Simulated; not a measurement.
Be interstitial in diamond (the name describes the start): one set of geometries, relaxed with PBE, evaluated (PAW, plane waves to 420 eV, 500 eV under r2SCAN) with PBE, r2SCAN.

Set-up: 64-site cell; 2×2×2 shifted k-points; start: void with 4C nearest; charged states image-corrected; corrections reach 2.1 eV, so highly charged states may be off by several tenths; relaxed from one start, so a lower configuration may exist; flagged in the runs: a strain field that reaches the edge of the cell.

```json
[
 {"quantity": "host gap (eV)", "PBE": "4.13", "r2SCAN": "[?]"},
 {"quantity": "ε(+2/+1) above the VBM (eV)", "PBE": "2.24", "r2SCAN": "[?]"},
 {"quantity": "ε(+1/0) above the VBM (eV)", "PBE": "2.26", "r2SCAN": "[?]"},
 {"quantity": "largest moment on one atom at charge +1 (μB)", "PBE": "0.20", "r2SCAN": "[?]"},
 {"quantity": "neutral formation energy against hcp Be (eV)", "PBE": "10.73", "r2SCAN": "[?]"}
]
```

Problem. Given the lower rungs, what does r2SCAN give?

Solution. 
- host gap (eV), r2SCAN: 4.34
- ε(+2/+1) above the VBM (eV), r2SCAN: 2.30
- ε(+1/0) above the VBM (eV), r2SCAN: 2.45
- largest moment on one atom at charge +1 (μB), r2SCAN: 0.22
- neutral formation energy against hcp Be (eV), r2SCAN: 10.92

The program is a code for electronic structure.
